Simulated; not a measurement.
Consider MnO in the rock salt structure (space group Fm-3m, No. 225; a = 4.439 Å; ferromagnetic; relaxed with 0.1 eV smearing). Axes: x, y, z lie along the cube axes.

The values are results of PBE/PAW, no spin-orbit coupling, not measurements.

For the base:

```
Item                   Result
--------------  -------------
Magnetic state  ferromagnetic
```

Modification: strain tensor (xx, yy, zz, yz, xz, xy) = (+0.37, +2.88, +1.59, −0.53, −0.24, +0.96) %; the atoms relax in the strained cell.

Q: With ferromagnetic order kept, predict the electronic free energy (smearing entropy included) relative to the base.

A: It goes up by 9.5 meV/atom.

No symmetry-breaking start was tried, so stability is untested. No Hubbard U is applied. The cell holds a single Mn atom, so antiferromagnetic order could not form in it; real MnO is an antiferromagnetic insulator at low temperature, not the ferromagnetic metal computed here.
